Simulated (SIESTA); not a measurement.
Worked example: self-consistent single point of YSF (P4/nmm, 6 atoms in the cell) in SIESTA.

Level of theory: GGA PBEsol, numerical atomic orbitals TZP, PseudoDojo PBEsol standard norm-conserving potentials (rewritten from UPF to PSML) run with SIESTA.

The change in words: lattice scaled by 0.98. Reference geometry:
```
YSF
1.0
    3.76469     0.00000     0.00000
    0.00000     3.76469     0.00000
    0.00000     0.00000     6.81165
Y S F
2 2 2
Direct
  0.00000   0.50000   0.22723
  0.50000   0.00000   0.77277
  0.00000   0.50000   0.64557
  0.50000   0.00000   0.35443
  0.00000   0.00000   0.00000
  0.50000   0.50000   0.00000
```

Reference input (self-consistent single point, DFT, GGA PBEsol, numerical atomic orbitals TZP, PseudoDojo PBEsol standard norm-conserving potentials (rewritten from UPF to PSML)): XC.functional = GGA; XC.authors = PBEsol; potentials = PseudoDojo PBEsol standard; PAO.BasisSize = TZP; PAO.EnergyShift = 0.01 Ry; MeshCutoff = 300 Ry; kgrid.MonkhorstPack = 6 6 4; OccupationFunction = FD; ElectronicTemperature = 10 K; MaxSCFIterations = 150; SCF.Mixer.Method = Pulay; SCF.Mixer.Weight = 0.1. This run's input differs from it in these lines:

```diff
@@ -13,5 +13,5 @@
 %block LatticeVectors
-     3.764689000    0.000000000    0.000000000
-     0.000000000    3.764689000    0.000000000
-     0.000000000    0.000000000    6.811651000
+     3.689395000    0.000000000    0.000000000
+     0.000000000    3.689395000    0.000000000
+     0.000000000    0.000000000    6.675418000
 %endblock LatticeVectors
@@ -19,8 +19,8 @@
 %block AtomicCoordinatesAndAtomicSpecies
-     0.000000000    1.882344500    1.547811457  1
-     1.882344500    0.000000000    5.263839543  1
-     0.000000000    1.882344500    4.397397536  2
-     1.882344500    0.000000000    2.414253464  2
+     0.000000000    1.844697500    1.516855232  1
+     1.844697500    0.000000000    5.158562768  1
+     0.000000000    1.844697500    4.309449598  2
+     1.844697500    0.000000000    2.365968402  2
      0.000000000    0.000000000    0.000000000  3
-     1.882344500    1.882344500    0.000000000  3
+     1.844697500    1.844697500    0.000000000  3
 %endblock AtomicCoordinatesAndAtomicSpecies
```

Log, with long lists cut:

```
        iscf     Eharris(eV)        E_KS(eV)     FreeEng(eV)     dDmax    Ef(eV) dHmax(eV)
   scf:    1    -4163.585622    -4166.060905    -4166.060905  1.730451 -4.677430  4.003705
   scf:    2    -4167.082092    -4166.593901    -4166.593901  0.032051 -5.073006  3.195303
   scf:    3    -4167.607081    -4167.332811    -4167.332811  0.098736 -5.406088  0.558678
   scf:    4    -4167.291243    -4167.334417    -4167.334417  0.025180 -5.473581  0.669546
   scf:    5    -4167.358986    -4167.347299    -4167.347299  0.003542 -5.519024  0.562250
   [... 4 lines left out ...]
   scf:   10    -4167.369104    -4167.369104    -4167.369104  0.000049 -4.901136  0.004855
   scf:   11    -4167.369105    -4167.369105    -4167.369105  0.000067 -4.901542  0.000743
   scf:   12    -4167.369105    -4167.369105    -4167.369105  0.000012 -4.901382  0.000288
   scf:   13    -4167.369105    -4167.369105    -4167.369105  0.000009 -4.901251  0.000004
SCF Convergence by DM+H criterion
max |DM_out - DM_in|         :     0.0000091886
max |H_out - H_in|      (eV) :     0.0000041592
SCF cycle converged after 13 iterations

Using DM_out to compute the final energy and forces

siesta: E_KS(eV) =            -4167.3691

siesta: E_KS - E_eggbox =     -4167.3691

siesta: Atomic forces (eV/Ang):
     1    0.000000    0.000000   -0.143602
     2   -0.000000    0.000000    0.143602
     3    0.000000    0.000000   -0.311933
     4   -0.000000    0.000000    0.311933
     5   -0.000000    0.000000    0.000000
     6    0.000000    0.000000   -0.000000
   Tot    0.000000    0.000000   -0.000000
   Max    0.311933
   Res    0.114467    sqrt( Sum f_i^2 / 3N )
   Max    0.311933    constrained

   [... lines left out ...]
siesta: FreeEng =     -4167.369105
   [... lines left out ...]
siesta:    -0.024731   -0.000000    0.000000
siesta:    -0.000000   -0.024731    0.000000
siesta:     0.000000    0.000000   -0.021382

siesta: Cell volume =         90.863356 Ang**3

siesta: Pressure (static):
siesta:                Solid            Molecule  Units
siesta:           0.00025720          0.00026053  Ry/Bohr**3
siesta:           0.02361495          0.02392047  eV/Ang**3
siesta:          37.83532631         38.32481817  kBar
```

The run converged in 13 iterations. Against the reference run the free energy drops by 1.2 meV/atom, the pressure goes from -3.76 to 3.78 GPa, the largest force goes from 0.205 to 0.312 eV/Å and the gap on the mesh goes from 1.166 to 0.992 eV.

The starting cell comes from a database of computed structures (which also holds hypothetical and non-ambient phases and stackings), without a prior relaxation at this level. Its lattice was rescaled by a random factor within 2.5 % of one. For this run, on top of that: lattice scaled by 0.98. Values carry the incompleteness of an atom-centred basis. With a pressure of about 4 GPa the cell is away from its equilibrium volume at this level.

Cost on one core of a shared machine: roughly 80 s.
